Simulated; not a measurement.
Consider the following.

```xyz
4
Lattice="3.1908 0.0000 0.0000 -1.5954 2.7633 0.0000 0.0000 0.0000 5.2957" Properties=species:S:1:pos:R:3 pbc="T T T"
B      1.5954     0.9211     2.6501
B      0.0000     1.8422     0.0023
P      1.5954     0.9211     4.6314
P      0.0000     1.8422     1.9836
```

These are r2SCAN with spin-orbit coupling, rigid bands (plane waves, PAW) values and carry that method's errors. Geometry: cell and atoms relaxed with r2SCAN.

**Question.** What conductivity effective mass do dilute electrons have at 300 K?

**Answer.** 0.43 (x), 0.43 (y), 0.25 (z) mₑ.

**Question.** What conductivity effective mass do dilute holes have at 300 K?

**Answer.** 0.40 (x), 0.40 (y), 0.56 (z) mₑ.

**Question.** And the band gap?

**Answer.** 1.18 eV at this level; semilocal functionals usually fall short of the measured gap.

Rigid bands, one relaxation time for all states, no polarons.

BP (P6_3mc) is not the form stable at room temperature and pressure; it is a metastable, high-pressure, high- or low-temperature or hypothetical form.
